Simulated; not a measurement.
**LiNbO3 (space group R-3c, No. 167)**

```cif
data_Li6Nb6O18
_chemical_formula_sum 'Li6 Nb6 O18'
_space_group_name_H-M_alt 'R-3c :H'
_space_group_IT_number 167
_space_group_name_Hall '-R 3 2"c'
_cell_length_a 5.18469
_cell_length_b 5.18469
_cell_length_c 13.68898
_cell_angle_alpha 90.000
_cell_angle_beta 90.000
_cell_angle_gamma 120.000
loop_
_atom_site_label
_atom_site_type_symbol
_atom_site_symmetry_multiplicity
_atom_site_Wyckoff_symbol
_atom_site_fract_x
_atom_site_fract_y
_atom_site_fract_z
_atom_site_occupancy
Li1 Li 6 a 0.00000 0.00000 0.25000 1
Nb1 Nb 6 b 0.00000 0.00000 0.00000 1
O1 O 18 e 0.37848 0.37848 0.25000 1
```
(The calculation used a cell of 10 atoms; values per cell refer to that cell.)

All numbers come from DFT with r2SCAN, PAW potentials and a 500 eV plane-wave cutoff, no spin-orbit coupling. Γ-centred 8×8×8 mesh, Fermi–Dirac width 0.05 eV.

The volume per atom is 10.62 Å³. The density is 4.62 g/cm³. The band gap comes out as 2.97 eV, indirect, Γ–S₀ (43 % along) → F. The lowest conduction-band minima above the VBM is F (1/2, 0, 1/2) 2.97 eV; Γ 3.02 eV and the total energy comes out as -1296.107 eV/atom (σ→0; compares only within this code and set-up).

This is the paraelectric high-temperature phase, relaxed with its symmetry kept. At room temperature LiNbO3 is ferroelectric (R3c), with Li and Nb shifted along c relative to the oxygens, so these values are not those of the ferroelectric ground state. Phonons were not computed here.
